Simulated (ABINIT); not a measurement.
Worked example: self-consistent single point of PbTiO₃ (P4mm, 5 atoms in the cell) in ABINIT.

Method: PBE, PAW (JTH v2.0 PBE PAW) (plane waves; ABINIT).

The change in words: lattice scaled by 0.98. Reference geometry:
```
CELL_PARAMETERS angstrom
      3.82824     0.00000     0.00000
      0.00000     3.82824     0.00000
      0.00000     0.00000     4.07364
ATOMIC_POSITIONS crystal
  Ti 0.50000 0.50000 0.53800
  Pb 0.00000 0.00000 0.00000
  O  0.50000 0.50000 0.11200
  O  0.00000 0.50000 0.61200
  O  0.50000 0.00000 0.61200
```

Reference input (self-consistent single point, DFT, PBE, plane waves, PAW (JTH v2.0 PBE PAW)): pseudos = [Ti.GGA_PBE-JTH.xml, Pb.GGA_PBE-JTH.xml, O.GGA_PBE-JTH.xml]; ecut = 30 Ha; pawecutdg = 60 Ha; pawxcdev = 0; occopt = 3; tsmear = 0.00183747 Ha; ngkpt = 7 7 7; nshiftk = 1; shiftk = 0 0 0; potentials = JTH v2.0 PBE PAW; nband = 29; kptopt = 1. This run's input differs from it in these lines:

```diff
@@ -3,3 +3,3 @@
 pseudos "Ti.GGA_PBE-JTH.xml, Pb.GGA_PBE-JTH.xml, O.GGA_PBE-JTH.xml"
-acell 3.8282400000 3.8282400000 4.0736400000 Angstrom
+acell 3.7516750000 3.7516750000 3.9921670000 Angstrom
 rprim
@@ -13,7 +13,7 @@
 xcart
-         3.6171625697    3.6171625697    4.1415583945
+         3.5448191293    3.5448191293    4.0587270233
          0.0000000000    0.0000000000    0.0000000000
-         3.6171625697    3.6171625697    0.8621831602
-         0.0000000000    3.6171625697    4.7112151254
-         3.6171625697    0.0000000000    4.7112151254
+         3.5448191293    3.5448191293    0.8449394547
+         0.0000000000    3.5448191293    4.6169905915
+         3.5448191293    0.0000000000    4.6169905915
 ecut 30
```

The program printed (abridged):

```
--- !BeginCycle
solver: {iscf: 17, nstep: 50, nline: 4, wfoptalg: 10, }
tolerances: {tolvrs: 1.00E-12, }
...

     iter   Etot(hartree)      deltaE(h)  residm     nres2
 ETOT  1  -153.59390489559    -1.536E+02 3.604E+01 4.563E+02
 ETOT  2  -172.13143226390    -1.854E+01 2.128E+00 1.417E+03
 ETOT  3  -169.60115211296     2.530E+00 5.956E-01 6.262E+02
 ETOT  4  -169.93275728397    -3.316E-01 5.322E-01 5.711E+02
 ETOT  5  -169.81041509284     1.223E-01 1.133E-01 5.674E+02
   [... 27 lines left out ...]
 ETOT 33  -168.46776673489    -5.571E-12 6.903E-03 1.731E-10
 ETOT 34  -168.46776673489    -3.411E-13 7.735E-03 2.347E-11
 ETOT 35  -168.46776673489    -5.684E-14 3.990E-03 2.900E-12
 ETOT 36  -168.46776673489    -9.663E-13 5.494E-03 5.444E-13
 At SCF step   36       nres2   =  5.44E-13 < tolvrs=  1.00E-12 =>converged.

 Cartesian components of stress tensor (hartree/bohr^3)
  sigma(1 1)= -1.07025194E-03  sigma(3 2)=  0.00000000E+00
  sigma(2 2)= -1.07025194E-03  sigma(3 1)=  0.00000000E+00
  sigma(3 3)= -1.12292158E-03  sigma(2 1)=  0.00000000E+00

 ----iterations are completed or convergence reached----

 reduced coordinates (array xred) for    5 atoms
       0.499999997814      0.499999997814      0.537999997650
      -0.000000002186     -0.000000002186      0.000000000000
       0.499999997814      0.499999997814      0.111999999515
      -0.000000002186      0.499999997814      0.611999997319
       0.499999997814     -0.000000002186      0.611999997319
 cartesian forces (eV/Angstrom) at end:
    1     -0.00000000000000    -0.00000000000000     1.31536878806350
   [... lines left out ...]
 Fermi (or HOMO) energy (eV) =   8.64311   Average Vxc (eV)= -11.40399
   [... lines left out ...]
'-kT*entropy'       : -3.60789604898821E-11
total_energy        : -1.68467767027173E+02
total_energy_eV     : -4.58424107661344E+03
...

-Cartesian components of stress tensor (GPa)         [Pressure=  3.2004E+01 GPa]
- sigma(1 1)= -3.14878939E+01  sigma(3 2)=  0.00000000E+00
- sigma(2 2)= -3.14878939E+01  sigma(3 1)=  0.00000000E+00
- sigma(3 3)= -3.30374878E+01  sigma(2 1)=  0.00000000E+00

 Calculation completed.
```

The run converged in 36 iterations. Against the reference run the free energy rises by 107 meV/atom, the pressure goes from 16.26 to 32.00 GPa, the largest force goes from 1.319 to 2.472 eV/Å and the gap on the mesh goes from 1.889 to 1.795 eV.

The starting cell has typed, rounded lattice constants, without a prior relaxation at this level. Its lattice was rescaled by a random factor within 2.5 % of one. For this run, on top of that: lattice scaled by 0.98. Spin-orbit coupling is off. With a pressure of about 32 GPa the cell is away from its equilibrium volume at this level. Forces in this geometry exceed 1 eV/Å.

Cost on one core of a shared machine: roughly 9 min.
